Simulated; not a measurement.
A structure of Cu2SnZnS4 (kesterite start, 64-atom cell) (held in this type by symmetry, stable or not) off equilibrium:

```
CELL_PARAMETERS angstrom
     10.94000     0.00000     0.00000
      0.00000    10.94000     0.00000
      0.00000     0.00000    10.93000
ATOMIC_POSITIONS crystal
  Cu 0.00000 0.00000 0.00000
  Cu 0.50000 0.00000 0.00000
  Cu 0.00000 0.50000 0.00000
  Cu 0.25000 0.25000 0.50000
  Cu 0.50000 0.50000 0.00000
  Cu 0.75000 0.25000 0.50000
  Cu 0.25000 0.75000 0.50000
  Cu 0.75000 0.75000 0.50000
  Cu 0.00000 0.25000 0.25000
  Cu 0.50000 0.25000 0.25000
  Cu 0.00000 0.75000 0.25000
  Cu 0.25000 0.50000 0.75000
  Cu 0.50000 0.75000 0.25000
  Cu 0.75000 0.50000 0.75000
  Cu 0.25000 0.00000 0.75000
  Cu 0.75000 0.00000 0.75000
  Zn 0.25000 0.00000 0.25000
  Zn 0.75000 0.00000 0.25000
  Zn 0.25000 0.50000 0.25000
  Zn 0.50000 0.25000 0.75000
  Zn 0.75000 0.50000 0.25000
  Zn 0.00000 0.25000 0.75000
  Zn 0.50000 0.75000 0.75000
  Zn 0.00000 0.75000 0.75000
  Sn 0.00000 0.00000 0.50000
  Sn 0.50000 0.00000 0.50000
  Sn 0.00000 0.50000 0.50000
  Sn 0.25000 0.25000 0.00000
  Sn 0.50000 0.50000 0.50000
  Sn 0.75000 0.25000 0.00000
  Sn 0.25000 0.75000 0.00000
  Sn 0.75000 0.75000 0.00000
  S  0.12150 0.37800 0.12800
  S  0.62150 0.37800 0.12800
  S  0.12150 0.87800 0.12800
  S  0.37150 0.62800 0.62800
  S  0.62150 0.87800 0.12800
  S  0.87150 0.62800 0.62800
  S  0.37150 0.12800 0.62800
  S  0.87150 0.12800 0.62800
  S  0.12800 0.12850 0.37200
  S  0.62800 0.12850 0.37200
  S  0.12800 0.62850 0.37200
  S  0.37800 0.37850 0.87200
  S  0.62800 0.62850 0.37200
  S  0.87800 0.37850 0.87200
  S  0.37800 0.87850 0.87200
  S  0.87800 0.87850 0.87200
  S  0.12850 0.87200 0.62800
  S  0.62850 0.87200 0.62800
  S  0.12850 0.37200 0.62800
  S  0.37850 0.12200 0.12800
  S  0.62850 0.37200 0.62800
  S  0.87850 0.12200 0.12800
  S  0.37850 0.62200 0.12800
  S  0.87850 0.62200 0.12800
  S  0.12200 0.12150 0.87200
  S  0.62200 0.12150 0.87200
  S  0.12200 0.62150 0.87200
  S  0.37200 0.37150 0.37200
  S  0.62200 0.62150 0.87200
  S  0.87200 0.37150 0.37200
  S  0.37200 0.87150 0.37200
  S  0.87200 0.87150 0.37200
```

Level of theory: PBE (plane waves to 420 eV, PAW). No spin–orbit coupling. Its k-point mesh 2×2×2, Fermi–Dirac width 0.01 eV.

### Question
What forces act on the atoms (eV/Å, in the order given), and what is the pressure?

### Answer
```csv
atom,Fx,Fy,Fz
Cu1,0.000,0.000,0.000
Cu2,0.000,0.000,0.000
Cu3,0.000,0.000,0.000
Cu4,0.000,0.000,0.000
Cu5,0.000,0.000,0.000
Cu6,0.000,0.000,0.000
Cu7,0.000,0.000,0.000
Cu8,0.000,0.000,0.000
Cu9,0.000,0.000,0.000
Cu10,0.000,0.000,0.000
Cu11,0.000,0.000,0.000
Cu12,0.000,0.000,0.000
Cu13,0.000,0.000,0.000
Cu14,0.000,0.000,0.000
Cu15,0.000,0.000,0.000
Cu16,0.000,0.000,0.000
Zn17,0.000,0.000,0.000
Zn18,0.000,0.000,0.000
Zn19,0.000,0.000,0.000
Zn20,0.000,0.000,0.000
Zn21,0.000,0.000,0.000
Zn22,0.000,0.000,0.000
Zn23,0.000,0.000,0.000
Zn24,0.000,0.000,0.000
Sn25,0.000,0.000,0.000
Sn26,0.000,0.000,0.000
Sn27,0.000,0.000,0.000
Sn28,0.000,0.000,0.000
Sn29,0.000,0.000,0.000
Sn30,0.000,0.000,0.000
Sn31,0.000,0.000,0.000
Sn32,0.000,0.000,0.000
S33,-0.455,0.154,0.194
S34,-0.455,0.154,0.194
S35,-0.455,0.154,0.194
S36,-0.455,0.154,0.194
S37,-0.455,0.154,0.194
S38,-0.455,0.154,0.194
S39,-0.455,0.154,0.194
S40,-0.455,0.154,0.194
S41,0.154,0.455,-0.194
S42,0.154,0.455,-0.194
S43,0.154,0.455,-0.194
S44,0.154,0.455,-0.194
S45,0.154,0.455,-0.194
S46,0.154,0.455,-0.194
S47,0.154,0.455,-0.194
S48,0.154,0.455,-0.194
S49,0.455,-0.154,0.194
S50,0.455,-0.154,0.194
S51,0.455,-0.154,0.194
S52,0.455,-0.154,0.194
S53,0.455,-0.154,0.194
S54,0.455,-0.154,0.194
S55,0.455,-0.154,0.194
S56,0.455,-0.154,0.194
S57,-0.154,-0.455,-0.194
S58,-0.154,-0.455,-0.194
S59,-0.154,-0.455,-0.194
S60,-0.154,-0.455,-0.194
S61,-0.154,-0.455,-0.194
S62,-0.154,-0.455,-0.194
S63,-0.154,-0.455,-0.194
S64,-0.154,-0.455,-0.194
```

Pressure: 0.49 GPa.
